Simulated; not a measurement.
**Be interstitial (zinc-blende GaSb host)**

Computed with PBE, PAW (plane waves to 420 eV). Details: 64-site cell; 2×2×2 shifted k-points; start: void with 4Ga nearest; no spin–orbit coupling; the functional closes the host's gap; not converged in cell size.

Neighbours after relaxation, in Å: of the Be atom: Ga 2.14, Sb 2.44, Sb 2.44, Sb 2.44.

In at least one state atoms left their starting sites on relaxation (a large move, or an atom on the emptied site), so the name describes the start.

The name describes the start; the neighbours show where the atoms ended.

```json
[
 {"charge": "0", "moment (μB)": "not spin-polarised", "largest move off a lattice site (Å)": "1.46"}
]
```

Only one start is shown, so this needn't be the lowest site for the interstitial.
